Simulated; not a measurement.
Pressure series in MoS2

Consider MoS₂ in the 2H-MoS2 type structure (space group P6_3/mmc, No. 194; a = 3.109 Å, c = 11.709 Å; layered, stacked along the Cartesian z axis).

Cell and atoms are relaxed at each pressure.

Levels (PAW): PBEsol-D3(BJ) (420 eV, no SOC); r2SCAN (500 eV, no spin-orbit coupling).

Band gaps by level, all at the geometries relaxed with PBEsol-D3(BJ):

```csv
case,PBEsol-D3(BJ),r2SCAN
base,0.52 eV,0.68 eV
pressure −2 GPa,0.69 eV,…
pressure −1 GPa,0.60 eV,…
pressure 7 GPa,0.18 eV,…
pressure 15 GPa,zero,zero
pressure 30 GPa,zero,zero
pressure 75 GPa,zero,zero
pressure 100 GPa,zero,zero
```

**Question.** Some entries are withheld; estimate them.

**Answer.** 
- pressure −2 GPa, r2SCAN: 0.84 eV
- pressure −1 GPa, r2SCAN: 0.75 eV
- pressure 7 GPa, r2SCAN: 0.33 eV

Single points use the geometry relaxed with PBEsol-D3(BJ). The mesh was chosen for an insulator and is coarse for the gapless case. Load acts through the strain it causes; cell and atoms are relaxed under it. Stability against distortions was not tested. No other phases were tried under pressure. All final runs are without spin polarisation. Gaps under 0.05 eV, about the width of the smearing, are given as zero. A zero or small gap of MoS2 under pressure 7 GPa, MoS2 under pressure 15 GPa and MoS2 under pressure 30 GPa can be the functional's error rather than a property of the material.
